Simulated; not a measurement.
# Carrier doping in BaF2

The parent structure is BaF2 (space group P6_3/mmc, No. 194; a = 4.358 Å, c = 5.996 Å; a cell from a computed database, relaxed at zero pressure; not the cubic fluorite phase that BaF2 has at ambient conditions).

Carriers are added at fixed cell with a uniform background; the Fermi–Dirac width is that of 300 K.

Calculations: plane-wave PAW DFT at the PBEsol level (unnamed code 420 eV), no spin-orbit coupling, not spin-polarised. Holes in flat F 2p bands may favour a magnetic state, which was not tried.

Candidates:
(a) electrons 7.0×10^21 cm⁻³
(b) electrons 5.0×10^21 cm⁻³
(c) holes 3.0×10^21 cm⁻³
(d) electrons 3.0×10^21 cm⁻³
(e) holes 5.0×10^21 cm⁻³

For the base:

The gap between the host's bands is 5.98 eV.

**Question.** Order them by gap between the host's bands, highest first.

**Answer.** (e) holes 5.0×10^21 cm⁻³ (6.80 eV), (c) holes 3.0×10^21 cm⁻³ (6.56 eV), (a) electrons 7.0×10^21 cm⁻³ (6.08 eV), (b) electrons 5.0×10^21 cm⁻³ (6.04 eV), (d) electrons 3.0×10^21 cm⁻³ (6.02 eV)

Carriers are added with a uniform compensating background; total energy and stress of such cells depend on the potential's zero and are not compared; many-body gap narrowing is missing at this level. Stability against distortions was not tested.
